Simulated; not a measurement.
End structure of a 2x1 cell of the 1x1 (101) surface of anatase TiO2 (cut with top plane O), relaxed from a rattled start:

```xyz
36
Lattice="7.5975 0.0000 0.0000 1.8994 5.2090 0.0000 0.0000 0.0000 28.5000" Properties=species:S:1:pos:R:3 pbc="T T T"
O      1.8994     2.2734     9.5548
O      5.6981     2.2734     9.5548
Ti     1.8994     3.8696    10.4672
Ti     5.6981     3.8696    10.4672
O      3.7988     4.3968    10.2347
O      7.5975     4.3968    10.2347
O      3.7988     0.6610    10.9426
O      7.5975     0.6610    10.9426
Ti     1.8994     1.0646    10.9433
Ti     5.6981     1.0646    10.9433
O      1.8994     2.8956    11.9562
O      5.6981     2.8956    11.9562
O      1.8994     0.6402    13.0347
O      5.6981     0.6402    13.0347
Ti     1.8996     2.3934    13.9583
Ti     5.6981     2.3932    13.9585
O      3.7988     2.8127    13.9990
O      7.5977     2.8128    13.9989
O      1.8995     4.3243    14.5012
O      5.6983     4.3244    14.5009
Ti     3.7984     4.7453    14.5409
Ti     7.5973     4.7447    14.5410
O      1.8998     1.2875    15.4650
O      5.6981     1.2874    15.4648
O      3.7989     4.2433    16.5435
O      7.5986     4.2429    16.5430
Ti     1.9007     0.8650    17.5562
Ti     5.6992     0.8649    17.5557
O      3.7995     1.2687    17.5564
O      7.5984     1.2683    17.5577
O      1.9003     2.7410    18.2663
O      5.6989     2.7407    18.2649
Ti     3.7996     3.2691    18.0326
Ti     7.5985     3.2689    18.0322
O      3.8006     4.8654    18.9451
O      7.5977     4.8653    18.9445
```

Set-up: 36 atoms, 9.5 Å thick at the start (thin: gaps and levels are the slab's own); mesh 3x4x1; 0.01 eV smearing; dipole correction on; 14 atoms held, the rest relaxed; no symmetry held; no spin, no spin-orbit, no U.

Problem. What highest filled level below the top vacuum level does PBE give?

Solution. 7.49 eV

Problem. Predict the gap of the slab on its k-mesh from PBE.

Solution. 2.55 eV
